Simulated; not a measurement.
## How the smallest direct gap on the k points sampled of cubic perovskite KZnF3 moves with the method

No measured gap is used here.

```
level (code)                   value (eV)
-----------------------------  ----------
LDA                         5.39
BLYP                        5.72
PBE                         5.66
PBEsol                      5.51
RPBE                        5.86
r²SCAN                         ?
B3LYP (VWN-RPA form)           ?
HSE06                          ?
PBE0                        8.77
r²SCAN0                     9.37
Hartree–Fock               18.62
```

### Question
Fill in the missing entries.

### Answer

- r²SCAN, value (eV): 6.55
- B3LYP (VWN-RPA form), value (eV): 8.19
- HSE06, value (eV): 8.02

At these levels the smallest gap is indirect and lower: LDA 3.62, BLYP 3.93, PBE 3.86, PBEsol 3.71, RPBE 4.05, r²SCAN 4.62, B3LYP (VWN-RPA form) 6.50, HSE06 6.34, PBE0 7.09, r²SCAN0 7.64, Hartree–Fock 17.19 eV. Computed values are for a static lattice.  Values are at the measured cell. Cutoffs and k meshes differ between the levels. The program's density-functional and Hartree–Fock values are scalar-relativistic unless marked +SOC, with PAW data made under PBE.
